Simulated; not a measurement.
Candidates (primitive cells; geometry: cell and atoms relaxed with PBEsol):
A. GeTe (R3m), a = b = c = 4.2434 Å, α = β = γ = 58.74°
B. AlSb (F-43m), a = b = c = 4.354 Å, α = β = γ = 60.00°
C. TiPbO₃ (P4mm), a = 3.8588 Å, b = 3.8588 Å, c = 4.2684 Å, α = 90.00°, β = 90.00°, γ = 90.00°

Problem. Order them by band gap (highest first) at the level PBEsol with spin-orbit coupling, rigid bands run with an electronic-structure code.

Solution. C (1.68 eV), B (0.93 eV), A (0.28 eV)
